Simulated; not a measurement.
# LiF under load (space group I4/mmm): band-edge transport data

Here is the system:

```
CELL_PARAMETERS angstrom
      0.00000     1.95550     2.24429
      1.95550     0.00000     2.24429
      1.95550     1.95550     0.00000
ATOMIC_POSITIONS crystal
  Li 0.00000 0.00000 0.00000
  F  0.50000 0.50000 0.50000
```

The numbers are results of PBE, rigid bands (plane waves, PAW, scalar-relativistic), not measurements. Condition of this run: uniaxial stress along [001] of -6 GPa (compression positive) (the target of the relaxation). Geometry: cell and atoms relaxed with PBEsol, then loaded as said.

```
Property                                                                                                                                                          Result
---------------------------------------------------------------------------------------------------------------------------------------  -------------------------------
band gap                                                                                                                                                         8.52 eV
electron conductivity mass (300 K, dilute)                                                                                               0.88 (x), 0.88 (y), 0.81 (z) mₑ
hole conductivity mass (300 K, dilute)                                                                                                      4.6 (x), 4.6 (y), 2.3 (z) mₑ
effective density of states N_c (300 K)                                                                                                                      2.0e19 cm⁻³
effective density of states N_v (300 K)                                                                                                                      2.6e20 cm⁻³
density-of-states mass, electrons                                                                                                                                0.86 mₑ
density-of-states mass, holes                                                                                                                                     4.7 mₑ
Seebeck coefficient, n-type 1e19 cm⁻³, 300 K                                                                                                                   -277 μV/K
best n-type power factor at 300 K for τ = 10 fs (best axis; densities from 1e16 to 1e21 cm⁻³ tried, whether or not they can be reached)      4.0 μW/(cm·K²) at 1e20 cm⁻³
Seebeck coefficient, p-type 1e19 cm⁻³, 300 K                                                                                                                    581 μV/K
```

Rigid bands; masses and Seebeck coefficients take one relaxation time τ for all states and one kind of carrier; polarons and phonon drag are left out. Spin-orbit coupling is left out. Geometry: cell and atoms relaxed with PBEsol.
